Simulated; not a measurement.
A structure of SrTiO3/KTaO3 cubic perovskite (001) superlattice K3Sr5Ta4Ti4O24 on KTaO3, with like interfaces (untilted and non-polar, as the cell's symmetry holds it, where a distortion can lie lower) off equilibrium:

```
CELL_PARAMETERS angstrom
      4.02460     0.00000     0.00000
      0.00000     4.02460     0.00000
      0.00000     0.00000    31.50919
ATOMIC_POSITIONS crystal
  Sr 0.00000 0.00000 0.00000
  O  0.50000 0.50000 0.00000
  Ti 0.50000 0.50000 0.06144
  O  0.50000 0.00000 0.06144
  O  0.00000 0.50000 0.06144
  Sr 0.00000 0.00000 0.12288
  O  0.50000 0.50000 0.12288
  Ti 0.50000 0.50000 0.18432
  O  0.50000 0.00000 0.18432
  O  0.00000 0.50000 0.18432
  Sr 0.00000 0.00000 0.24576
  O  0.50000 0.50000 0.24576
  Ti 0.50000 0.50000 0.30720
  O  0.50000 0.00000 0.30720
  O  0.00000 0.50000 0.30720
  Sr 0.00000 0.00000 0.36864
  O  0.50000 0.50000 0.36864
  Ti 0.50000 0.50000 0.43007
  O  0.50000 0.00000 0.43007
  O  0.00000 0.50000 0.43007
  Sr 0.00000 0.00000 0.49151
  O  0.50000 0.50000 0.49151
  Ta 0.50000 0.50000 0.55417
  O  0.50000 0.00000 0.55417
  O  0.00000 0.50000 0.55417
  K  0.00000 0.00000 0.61803
  O  0.50000 0.50000 0.61803
  Ta 0.50000 0.50000 0.68189
  O  0.50000 0.00000 0.68189
  O  0.00000 0.50000 0.68189
  K  0.00000 0.00000 0.74576
  O  0.50000 0.50000 0.74576
  Ta 0.50000 0.50000 0.80962
  O  0.50000 0.00000 0.80962
  O  0.00000 0.50000 0.80962
  K  0.00000 0.00000 0.87348
  O  0.50000 0.50000 0.87348
  Ta 0.50000 0.50000 0.93735
  O  0.50000 0.00000 0.93735
  O  0.00000 0.50000 0.93735
```

Level of theory: PBE (plane waves to 420 eV, PAW). No spin–orbit coupling; the runs are not spin-polarised. Its k-point mesh 9×9×1, Fermi–Dirac width 0.05 eV.

Q: What forces act on the atoms (eV/Å, in the order given), and what is the pressure?

A: 
```tsv
atom	Fx	Fy	Fz
Sr1	0.000	0.000	0.737
O2	0.000	0.000	-0.962
Ti3	0.000	0.000	1.574
O4	0.000	0.000	-0.435
O5	0.000	0.000	-0.435
Sr6	0.000	0.000	0.220
O7	0.000	0.000	-0.470
Ti8	0.000	0.000	0.255
O9	0.000	0.000	-0.076
O10	0.000	0.000	-0.076
Sr11	0.000	0.000	0.000
O12	0.000	0.000	0.000
Ti13	0.000	0.000	-0.255
O14	0.000	0.000	0.076
O15	0.000	0.000	0.076
Sr16	0.000	0.000	-0.220
O17	0.000	0.000	0.470
Ti18	0.000	0.000	-1.574
O19	0.000	0.000	0.435
O20	0.000	0.000	0.435
Sr21	0.000	0.000	-0.737
O22	0.000	0.000	0.962
Ta23	0.000	0.000	1.802
O24	0.000	0.000	-0.673
O25	0.000	0.000	-0.673
K26	0.000	0.000	0.260
O27	0.000	0.000	-0.513
Ta28	0.000	0.000	0.480
O29	0.000	0.000	-0.108
O30	0.000	0.000	-0.108
K31	0.000	0.000	0.000
O32	0.000	0.000	0.000
Ta33	0.000	0.000	-0.480
O34	0.000	0.000	0.108
O35	0.000	0.000	0.108
K36	0.000	0.000	-0.260
O37	0.000	0.000	0.513
Ta38	0.000	0.000	-1.802
O39	0.000	0.000	0.673
O40	0.000	0.000	0.673
```

Pressure: -0.91 GPa.
